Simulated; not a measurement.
CaF2: point defects

Take an 18-atom supercell of CaF2 in the fluorite structure (space group Fm-3m, No. 225; a = 5.439 Å) at its relaxed geometry as the base.

One neutral defect a cell, atoms relaxed at fixed cell.

Calculations: r2SCAN/PAW, scalar-relativistic without spin-orbit coupling.

```tsv
case	gap of the supercell	largest displacement of a host atom from its site in the perfect cell	pressure	total moment of the cell
perfect supercell	8.03 eV	–	0.0 GPa	–
F interstitial (started 1.90 Å from the nearest host atom)	0.98 eV	0.19 Å	2.4 GPa	1.0 μB
Ca interstitial (started 2.36 Å from the nearest host atom)	0.25 eV	0.42 Å	9.2 GPa	0.0 μB
Sr on a Ca site	8.10 eV	0.08 Å	3.1 GPa	0.0 μB
```

The cell is small, so the values are those of an ordered compound at a high defect concentration; dilute-limit values will differ. The F interstitial started at a site without symmetry in this supercell; the other two defects started slightly shaken. Starting moments died away for the Ca interstitial, where another magnetic solution may exist, and for Sr on a Ca site, which is closed-shell.
